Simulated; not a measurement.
Starting structure for Zr on the 1x1 (110) surface of bcc W, one in a 2x2 cell, started at the site 'bridge W-W (span 3.2 Å)'.

```xyz
17
Lattice="5.5154 0.0000 0.0000 -1.8385 5.1999 0.0000 0.0000 0.0000 26.0000" Properties=species:S:1:pos:R:3 pbc="T T T"
W      0.9192     1.3000     9.6951
W      0.0000     3.8999     9.6951
W      3.6769     1.3000     9.6951
W      2.7577     3.8999     9.6951
W      0.0000     0.0000    11.8698
W     -0.9192     2.6000    11.8698
W      2.7577     0.0000    11.8698
W      1.8385     2.6000    11.8698
W      0.9192     1.3000    14.1302
W      0.0000     3.8999    14.1302
W      3.6769     1.3000    14.1302
W      2.7577     3.8999    14.1302
W      0.0000     0.0000    16.3049
W     -0.9192     2.6000    16.3049
W      2.7577     0.0000    16.3049
W      1.8385     2.6000    16.3049
Zr     0.9192     1.3000    19.3849
```

Level of theory: PBE (plane waves to 420 eV, PAW).

Model: 17-atom slab, 6.6 Å thick at the start under the adsorbate (thin: gaps and levels are the slab's own), 6x6x1 mesh, Fermi-Dirac 0.1 eV, dipole correction, 8 atoms held, the rest relaxed; held to the start's symmetry, so lower structures may exist; spin-polarised, no spin-orbit, no U, no dispersion correction. Held atoms (counted from 1): 1, 2, 3, 4, 5, 6, 7, 8.

Task: Which atoms move most when this structure relaxes, how far, and what energy is gained?

Result: the energy falls by 2.90 eV. The run ends with a moment of 0.4 μB a cell. At the end it is bonded to 4 W. In PBE it is, or lies within 0.03 eV of, the lowest of the starts that converged. Moves over a fifth of the largest (Å, atoms counted from 1):

```tsv
atom	Δx	Δy	Δz
Zr17	0.00	0.00	-0.96
```

Path of the relaxation:

```tsv
step	E − E_final (eV)	largest force component (eV/Å)
1	2.905	3.072
2	2.089	3.544
3	1.298	3.627
4	0.578	2.944
6	0.027	0.372
7	0.003	0.138
8	0.000	0.009
9	0.000	0.009
```
